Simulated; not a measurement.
Start from YN in the rock salt structure (space group Fm-3m, No. 225; a = 4.8198 Å).

Structures relaxed with DFT with LDA, PAW potentials and a 420 eV plane-wave cutoff, scalar-relativistic without spin-orbit coupling.

Base:

Simulated powder pattern, Co Kα, λ = 1.79026 Å (kinematic, ideal powder, no thermal factors, no anomalous dispersion; the 10 strongest lines at most, above 2 %, up to 2θ = 90°):

| 2θ (°) | I/Imax (%) | hkl |
|---|---|---|
| 37.53 | 100 | (111) |
| 43.61 | 91 | (200) |
| 63.38 | 59 | (220) |
| 76.04 | 44 | (311) |
| 80.08 | 20 | (222) |

After one change:

Simulated powder pattern, Co Kα, λ = 1.79026 Å (kinematic, ideal powder, no thermal factors, no anomalous dispersion; the 10 strongest lines at most, above 2 %, up to 2θ = 90°):

```tsv
2θ (°)	I/Imax (%)
37.92	100
44.07	91
64.09	58
76.95	44
81.06	20
```

### Question
Which change produced these results?
A) isotropic strain +2.00 %
B) isotropic strain +1.50 %
C) isotropic strain +2.50 %
D) isotropic strain −1.00 %

### Answer
D, isotropic strain −1.00 %. Its volume per atom is 13.58 Å³ against 14.00 Å³, and its space group is Fm-3m (No. 225).

Whether these cells are dynamically stable was not tested. The final runs are not spin-polarised.
